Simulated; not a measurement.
Starting geometry of a relaxation of a model of amorphous Al₂₈O₄₂W, as a machine-learned potential (CHGNet) left it. It is a model cell: composition and starting density were chosen by hand, and all elements were melted together. Formal charges leave 6 electrons over.

```
Al28WO42
1.0
    9.20718     0.00000     0.00000
    0.00000     9.20718     0.00000
    0.00000     0.00000     9.20718
Al O W
28 42 1
Direct
  0.58695   0.56254   0.68704
  0.30841   0.40198   0.64414
  0.39157   0.06637   0.16044
  0.00909   0.88300   0.24823
  0.01359   0.39204   0.61230
  0.77133   0.35629   0.17913
  0.02523   0.55243   0.33182
  0.73941   0.65352   0.34513
  0.94974   0.12638   0.44311
  0.25353   0.72630   0.12488
  0.75564   0.01058   0.69733
  0.69871   0.35190   0.51624
  0.10402   0.96602   0.69580
  0.24396   0.40889   0.12212
  0.27480   0.28578   0.37994
  0.95403   0.12195   0.96664
  0.74913   0.95316   0.17147
  0.25695   0.65161   0.82085
  0.27610   0.17290   0.87956
  0.75677   0.31411   0.86207
  0.44821   0.08359   0.62266
  0.61465   0.12943   0.36408
  0.78719   0.74262   0.90553
  0.96488   0.68892   0.68829
  0.50797   0.90141   0.91029
  0.43366   0.60175   0.37399
  0.04236   0.45178   0.90727
  0.28235   0.92520   0.41855
  0.80761   0.09174   0.31521
  0.55923   0.95903   0.73351
  0.34769   0.74981   0.44943
  0.88688   0.30674   0.49199
  0.67559   0.86655   0.00913
  0.91887   0.60535   0.86366
  0.64393   0.31902   0.32738
  0.62934   0.65626   0.84281
  0.12913   0.77777   0.73628
  0.16503   0.28559   0.54535
  0.18543   0.31773   0.96362
  0.37093   0.76360   0.95560
  0.65791   0.38277   0.02059
  0.84927   0.51797   0.25893
  0.38005   0.23740   0.72970
  0.09000   0.00409   0.37467
  0.09310   0.71078   0.24340
  0.91211   0.29034   0.05819
  0.83331   0.82990   0.73661
  0.57309   0.02878   0.20719
  0.27372   0.98718   0.61103
  0.65527   0.56366   0.50234
  0.14946   0.49185   0.73297
  0.33616   0.24850   0.19555
  0.66284   0.38612   0.70655
  0.11114   0.06878   0.85929
  0.40573   0.10915   0.41919
  0.28964   0.90927   0.20916
  0.13156   0.40164   0.28324
  0.17301   0.58471   0.99503
  0.98111   0.57739   0.52552
  0.38545   0.42900   0.46187
  0.82818   0.81586   0.29521
  0.34710   0.56158   0.19622
  0.40032   0.55898   0.72122
  0.93729   0.33841   0.78418
  0.93950   0.03992   0.61397
  0.93783   0.97273   0.09077
  0.57683   0.66383   0.25243
  0.78404   0.11798   0.86190
  0.40281   0.05828   0.96834
  0.64454   0.14393   0.55969
  0.52698   0.57687   0.03474
```

Level of theory: PBE, scalar-relativistic without spin-orbit coupling (plane waves to 420 eV, PAW). Sampling: the zone centre alone; Fermi-Dirac width 0.02 eV; no spin polarisation. The cell is held.

Bonds are counted up to Al-Al 2.66 Å, Al-O 2.30 Å, Al-W 2.85 Å, O-O 1.58 Å, O-W 2.51 Å, W-W 3.04 Å. Two cations that share two anions don't count as bonded, nor two that share one unless they lie closer than Al-Al 2.59 Å, Al-W 2.77 Å, W-W 2.95 Å.

### Question
What does the relaxation do?

### Answer
The energy falls by 16 meV/atom in 17 steps, and the largest force component goes from 1.22 to 0.022 eV/Å. Self-consistency was reached. Stress components of up to 6.3 GPa stay. Mean coordination at one set of cut-offs (metal atoms count anions alone where O, N, F or Cl are present): Al 4.46 to 4.50, O 3.10 to 3.12, W 5.00 to 5.00. A later run seeded with moments kept them and lay lower, so this end isn't the lowest state found.

### Question
Which 12 atoms move most, and how (Å, apart from the cell's own change and a common shift)?

### Answer

```json
[
 {"atom": "Al14", "dx": "0.39", "dy": "0.15", "dz": "-0.19"},
 {"atom": "O67", "dx": "0.06", "dy": "-0.45", "dz": "0.04"},
 {"atom": "O62", "dx": "0.00", "dy": "0.38", "dz": "-0.03"},
 {"atom": "O36", "dx": "-0.13", "dy": "-0.20", "dz": "0.23"},
 {"atom": "O57", "dx": "0.21", "dy": "0.14", "dz": "-0.16"},
 {"atom": "O47", "dx": "-0.22", "dy": "-0.15", "dz": "-0.08"},
 {"atom": "O31", "dx": "0.17", "dy": "0.18", "dz": "0.03"},
 {"atom": "Al10", "dx": "-0.12", "dy": "0.16", "dz": "-0.11"},
 {"atom": "O50", "dx": "0.15", "dy": "-0.01", "dz": "0.15"},
 {"atom": "W71", "dx": "-0.02", "dy": "-0.04", "dz": "0.17"},
 {"atom": "O41", "dx": "0.07", "dy": "0.16", "dz": "0.01"},
 {"atom": "Al8", "dx": "0.06", "dy": "-0.14", "dz": "0.08"}
]
```
